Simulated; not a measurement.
Band offset of GaN/Ga0.625In0.375N (001) on GaN by the potential line-up, from a (001) superlattice of 6 double layers of GaN and 6 of Ga0.625In0.375N (both in the zinc blende type), in-plane lattice that of GaN; the cell holds Ga39N48In9 (GaN held in this type, which need not be the stable form; the alloy is one fixed pattern in a 16-atom cell, repeated, and so ordered). Offsets are the edge of Ga0.625In0.375N less that of GaN.

Values marked by level come from PBE (plane waves to 420 eV, PAW); HSE06 (plane waves to 420 eV, PAW). Geometries and values that name no level are of the first. Scalar-relativistic, without spin–orbit coupling; PBE gaps are too small against experiment. Its k-point mesh 5×5×1, Fermi–Dirac width 0.01 eV. HSE06 ran on meshes of its own (6×6×5, 3×3×4); its edges and gaps are taken over the mesh and over extra points off it, mostly where PBE has its edges.

```
quantity (eV)                                          GaN  Ga0.625In0.375N
---------------------------------------------------  -----  ---------------
valence edge over the bulk's mean potential (HSE06)  3.290            4.114
conduction edge over the same (HSE06)                6.040            5.711
```

In the superlattice the mean electrostatic potential energy in Ga0.625In0.375N lies -0.511 eV against that in GaN (PBE).

**Question.** Work out the offsets and the type of alignment.

**Answer.** Valence: 4.114 − (3.290) + (-0.511) = +0.313 eV. Conduction: 5.711 − (6.040) + (-0.511) = -0.840 eV. The junction is type I (straddling).
